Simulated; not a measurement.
**Mg2Ge: response to strain**

The parent structure is Mg2Ge in the anti-fluorite structure (space group Fm-3m, No. 225; a = 6.364 Å). Axes: x, y, z lie along the cube axes.

Strains are applied to the cell and any free atomic positions relax; under biaxial strain the out-of-plane vector relaxes too; under stress the whole cell relaxes.

Method: PBEsol, PAW, cutoff 420 eV, without spin-orbit coupling, earlier PAW set.

Notes on the quantities. energy relative to the base: free energy F.

| case | band gap | energy relative to the base | shortest interatomic distance | space group |
|---|---|---|---|---|
| base | 0.08 eV | 0 meV/atom | 2.756 Å | Fm-3m (No. 225) |
| biaxial strain +0.69 %, plane normal [001], relaxed out of plane | zero | … | … | I4/mmm (No. 139) |
| isotropic strain −5.76 % | zero | +126 meV/atom | 2.597 Å | Fm-3m (No. 225) |
| isotropic strain −1.25 % | zero | +5.1 meV/atom | 2.721 Å | Fm-3m (No. 225) |
| isotropic strain −0.76 % | 0.06 eV | +1.9 meV/atom | 2.735 Å | Fm-3m (No. 225) |
| uniaxial strain ε_xx = −5.83 % | zero | +28 meV/atom | 2.703 Å | I4/mmm (No. 139) |
| uniaxial strain ε_zz = +0.44 % | 0.08 eV | +0.1 meV/atom | 2.760 Å | I4/mmm (No. 139) |
| uniaxial stress, 5 GPa tension along z | zero | +17 meV/atom | 2.790 Å | I4/mmm (No. 139) |
| uniaxial stress, 3 GPa tension along z | zero | +6.0 meV/atom | 2.775 Å | I4/mmm (No. 139) |
| uniaxial stress, 1 GPa tension along z | 0.06 eV | +0.6 meV/atom | 2.762 Å | I4/mmm (No. 139) |

Task: Some entries are withheld; estimate them.

Result: 
- biaxial strain +0.69 %, plane normal [001], relaxed out of plane, energy relative to the base: +0.8 meV/atom
- biaxial strain +0.69 %, plane normal [001], relaxed out of plane, shortest interatomic distance: 2.766 Å

Stability under load was not tested beyond the relaxation. The final runs are not spin-polarised. Gaps under 0.05 eV, about the width of the smearing, are given as zero. The zero or small gap of Mg2Ge can change with the level of theory.
